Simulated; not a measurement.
Consider a (111) superlattice of 16 double layers of CdTe and 2 of HgSe (both in the zinc blende type), in-plane lattice that of HgSe; the cell holds Cd16Te16Hg2Se2.

Computed with PBE (plane waves to 420 eV, PAW). No spin–orbit coupling; with elements this heavy it can move edges by tenths of an eV. Its k-point mesh 9×9×1, Fermi–Dirac width 0.01 eV.

Question: Predict its period and gap.

Answer: 
| Property | Result |
|---|---|
| period | 71.01 Å |
| in-plane lattice vector | 4.427 Å |
| strain of bulk CdTe held on this lattice, in plane and along the normal | -5.43 %, then +4.30 % |
| PBE gap of the superlattice over the mesh and listed points off it | under 0.05 eV |
